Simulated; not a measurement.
Cell and atoms of liquid or glassy (it is in mid-quench) carbon (C₆₄): The frame is taken from the quench, at a set temperature of 2025 K (mean kinetic temperature of the ramp that ends there 2997 K), run with the CHGNet potential and a short-range wall. The volume is set by the preparation, not predicted. It is a model cell: composition and starting density were chosen by hand, and all elements were melted together. Levels lie close to the Fermi energy in this frame, and no moments were tried. The stretch lasted under a few ps.

```
CELL_PARAMETERS angstrom
      8.87178     0.00000     0.00000
      0.00000     8.87178     0.00000
      0.00000     0.00000     8.87178
ATOMIC_POSITIONS crystal
  C  0.94789 0.13871 0.46376
  C  0.91308 0.78053 0.00412
  C  0.63291 0.33899 0.14702
  C  0.72657 0.69905 0.99624
  C  0.33971 0.23801 0.43350
  C  0.82768 0.75292 0.27885
  C  0.70164 0.03305 0.97136
  C  0.02769 0.52219 0.43192
  C  0.47336 0.28735 0.53635
  C  0.53337 0.49297 0.69390
  C  0.91876 0.33148 0.09862
  C  0.18778 0.66054 0.09729
  C  0.80800 0.87788 0.37551
  C  0.34435 0.53064 0.33832
  C  0.22941 0.54626 0.97255
  C  0.53202 0.28251 0.22958
  C  0.04269 0.24553 0.08815
  C  0.34832 0.81930 0.65793
  C  0.85979 0.53041 0.45896
  C  0.62445 0.63722 0.71725
  C  0.34625 0.96562 0.63971
  C  0.10942 0.38512 0.44497
  C  0.67061 0.62506 0.88231
  C  0.08699 0.93445 0.79179
  C  0.76346 0.95894 0.10559
  C  0.47000 0.45486 0.56005
  C  0.09249 0.62653 0.32693
  C  0.50229 0.01389 0.61339
  C  0.77287 0.99223 0.65934
  C  0.74870 0.60236 0.44572
  C  0.22374 0.05790 0.62906
  C  0.79192 0.78961 0.10078
  C  0.57263 0.22198 0.79805
  C  0.69945 0.84929 0.49910
  C  0.91632 0.21408 0.19078
  C  0.92430 0.06548 0.59995
  C  0.92338 0.87265 0.86023
  C  0.21208 0.57208 0.24899
  C  0.42803 0.58506 0.44659
  C  0.45211 0.14041 0.99626
  C  0.87069 0.13460 0.30706
  C  0.07577 0.05981 0.69694
  C  0.73872 0.36716 0.02872
  C  0.34196 0.19201 0.04328
  C  0.63494 0.97358 0.56951
  C  0.18635 0.22065 0.05503
  C  0.43722 0.86954 0.39086
  C  0.68375 0.46869 0.91618
  C  0.76572 0.00632 0.26468
  C  0.46520 0.97336 0.29968
  C  0.67512 0.69892 0.57237
  C  0.51546 0.17925 0.65792
  C  0.27448 0.36853 0.37838
  C  0.22389 0.16053 0.49773
  C  0.39204 0.75328 0.48791
  C  0.47444 0.16665 0.30396
  C  0.27895 0.64267 0.86183
  C  0.59588 0.11864 0.92926
  C  0.98597 0.71420 0.25579
  C  0.07926 0.20254 0.43307
  C  0.05465 0.72582 0.09266
  C  0.79465 0.96342 0.81455
  C  0.32259 0.69721 0.74398
  C  0.58041 0.39318 0.81822
```

These are PBE-D3(BJ), scalar-relativistic without spin-orbit coupling (plane waves to 420 eV, PAW) values and carry that method's errors. Sampling: one k-point at (1/4, 1/4, 1/4); Fermi-Dirac width 0.1 eV; no spin polarisation. One k-point is coarse where levels lie close to the Fermi energy, as here: forces can move by some tenths of an eV/Å on a denser mesh.

Q: What static pressure (without the ions' kinetic part) does the frame have on this sampling and cutoff?

A: 0.99 GPa

Q: Which atoms bear the largest forces, and how large is the r.m.s. force component?

A: C44 (14.40 eV/Å along [-0.96, 0.23, 0.18]), C19 (11.71 eV/Å along [0.92, -0.39, 0.04]), C40 (10.75 eV/Å along [0.88, -0.35, -0.33]), C7 (9.99 eV/Å along [0.74, -0.67, -0.05]), C18 (9.65 eV/Å along [0.01, -0.92, -0.38]), C2 (9.20 eV/Å along [0.89, 0.08, -0.45]), C60 (9.05 eV/Å along [0.65, 0.68, 0.33]), C58 (8.34 eV/Å along [-0.82, 0.56, -0.10]). The r.m.s. component is 3.43 eV/Å.
